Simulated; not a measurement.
Data:

```
WSe2
1.0
    3.23057     0.00000     0.00000
   -1.61529     2.79776     0.00000
    0.00000     0.00000    12.41078
W Se
2 4
Direct
  0.66667   0.33333   0.75000
  0.33333   0.66667   0.25000
  0.33333   0.66667   0.88545
  0.66667   0.33333   0.11455
  0.66667   0.33333   0.38545
  0.33333   0.66667   0.61455
```

These are r2SCAN, rigid bands (plane waves, PAW, scalar-relativistic) values and carry that method's errors. Condition of this run: functional r2SCAN on the same cell. How the cell was made: cell and atoms relaxed with PBEsol+d3bj.

Question: What conductivity effective mass do dilute electrons have at 300 K?

Answer: 0.44 (x), 0.44 (y), 0.37 (z) mₑ.

Question: And the band gap?

Answer: 0.82 eV at this level; semilocal functionals usually fall short of the measured gap.

Rigid bands, one relaxation time for all states, no polarons. Spin-orbit coupling is left out; it is strong in WSe2, where it splits and shifts the band edges and so changes the gap and can change the masses. Geometry: cell and atoms relaxed with PBEsol+D3(BJ); r2SCAN finds this cell compressed, at a pressure of about 8 GPa, which also affects the gap and masses.
